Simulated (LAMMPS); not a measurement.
Atomistic model of a symmetric tilt boundary about [001] in Cu (fcc), boundary plane (15 1 0) of one grain on (15 -1 0) of the other.

All values are model results, not measurements: classical force field (static), pair style eam, the elements' _u3.eam files (universal-3 set of Foiles, Baskes and Daw); code LAMMPS.

Starting crystal:

```cif
data_Cu4
_chemical_formula_sum 'Cu4'
_space_group_name_H-M_alt 'Fm-3m'
_space_group_IT_number 225
_space_group_name_Hall '-F 4 2 3'
_cell_length_a 3.61500
_cell_length_b 3.61500
_cell_length_c 3.61500
_cell_angle_alpha 90.000
_cell_angle_beta 90.000
_cell_angle_gamma 90.000
loop_
_atom_site_label
_atom_site_type_symbol
_atom_site_symmetry_multiplicity
_atom_site_Wyckoff_symbol
_atom_site_fract_x
_atom_site_fract_y
_atom_site_fract_z
_atom_site_occupancy
Cu1 Cu 4 a 0.00000 0.00000 0.00000 1
```

What does the simulation give for the boundary energy (lowest found), the disorientation (full cubic symmetry)?

boundary energy (lowest found): 0.532 J/m²; disorientation (full cubic symmetry): 7.628 °.
